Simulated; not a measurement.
For Nb₃Si (Pm-3n, No. 223, 8 atoms in the cell; start mp-10229), LDA (PAW) gives:

lattice constant a: 5.029 Å
formation enthalpy: -0.408 eV/atom

What does PBE-D4 (PAW) give for the same quantities?


- lattice constant a: 5.080 Å (grows by 1.0 %)
- formation enthalpy: -0.412 eV/atom (moves by -0.004 eV/atom)

Changes are worked out from the printed values.

Unless a cell is named, each level is at its own relaxed cell (LDA 15.90, PBE-D4 16.39 Å³/atom).

Caveats: the relaxation could not lower the start's symmetry, so the cell can be a saddle point above a distorted one (LDA, PBE-D4). The program's density-functional and Hartree–Fock values are scalar-relativistic unless marked +SOC, with PAW data made under PBE.

A start named mp-… is a Materials Project structure, which need not be a measured phase.
